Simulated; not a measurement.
A periodic cell of MgO (rock salt) whose third vector is tilted, so that it holds one planar fault; atoms relaxed along the normal.

```xyz
16
Lattice="3.0078 0.0000 0.0000 0.0000 3.0078 0.0000 0.2506 0.0000 17.0145" Properties=species:S:1:pos:R:3 pbc="T T T"
Mg     0.0000     0.0000    15.9417
O      0.0000     0.0000     1.0694
Mg     1.5039     1.5039     1.0728
O      1.5039     1.5039    15.9451
Mg     0.0000     0.0000     3.1955
O      0.0000     0.0000     5.3203
Mg     1.5039     1.5039     5.3204
O      1.5039     1.5039     3.1960
Mg     0.0000     0.0000     7.4449
O      0.0000     0.0000     9.5696
Mg     1.5039     1.5039     9.5696
O      1.5039     1.5039     7.4449
Mg     0.0000     0.0000    11.6941
O      0.0000     0.0000    13.8185
Mg     1.5039     1.5039    13.8190
O      1.5039     1.5039    11.6942
```

k-points: Γ-centred 9×9×2 mesh; occupations: Fermi-Dirac, 0.050 eV; spin polarisation not allowed. Scalar-relativistic, no spin-orbit coupling.

By how much is the crystal slipped, and what fault energy does PBE run with an electronic-structure code give against the unslipped cell?

On the {100} plane the upper crystal moved by 1/12 of 1/2<110>, a shift of (0.25, 0.00) Å; the fault energy is 189 mJ/m² at the held height of the stack.
